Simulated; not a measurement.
A computed series for B: response to strain and stress

The reference is a hypothetical crystal of B, relaxed from a generated prototype cell (space group Cmce, No. 64; a = 2.925 Å, b = 5.306 Å, c = 3.249 Å). Axes: x, y, z lie along a, b, c of the conventional cell.

Atoms relax in every strained cell; under biaxial strain the out-of-plane vector relaxes, under stress the whole cell.

Level of theory: PBEsol (plane waves to 420 eV, PAW, scalar-relativistic without spin-orbit coupling).

Notes on the quantities. energy relative to the base: free energy F.

| change | shortest interatomic distance | pressure | energy relative to the base | space group |
|---|---|---|---|---|
| base | 3.321 bohr | 0.0 GPa | 0 meV/atom | Cmce (No. 64) |
| biaxial strain +1.82 %, plane normal [001] | 3.368 bohr | -8.5 GPa | – | Cmce (No. 64) |
| isotropic strain −2.16 % | 3.255 bohr | 19.8 GPa | +24 meV/atom | Cmce (No. 64) |
| isotropic strain −0.91 % | 3.294 bohr | 7.8 GPa | +4.0 meV/atom | Cmce (No. 64) |
| isotropic strain +3.60 % | 3.428 bohr | -23.7 GPa | +57 meV/atom | Cmce (No. 64) |
| isotropic strain +4.48 % | 3.455 bohr | -28.1 GPa | +86 meV/atom | Cmce (No. 64) |
| uniaxial strain ε_xx = +1.34 % | 3.325 bohr | -3.5 GPa | +2.0 meV/atom | Cmce (No. 64) |
| uniaxial strain ε_xx = +2.44 % | 3.328 bohr | -6.0 GPa | +6.5 meV/atom | Cmce (No. 64) |
| uniaxial strain ε_zz = −1.02 % | 3.317 bohr | 2.7 GPa | +1.4 meV/atom | Cmce (No. 64) |
| tensor shear ε_xz = +0.62 % | 3.321 bohr | 0.0 GPa | +1.1 meV/atom | C2/c (No. 15) |

For a metal this mesh is rough: anisotropic stresses are uncertain by several tenths of a GPa, and small strain energies follow. Each relaxation kept the symmetry of its starting cell; stability was not tested. Real boron at ambient conditions is built of icosahedra, so these values don't describe it.

The program is a code for electronic structure.
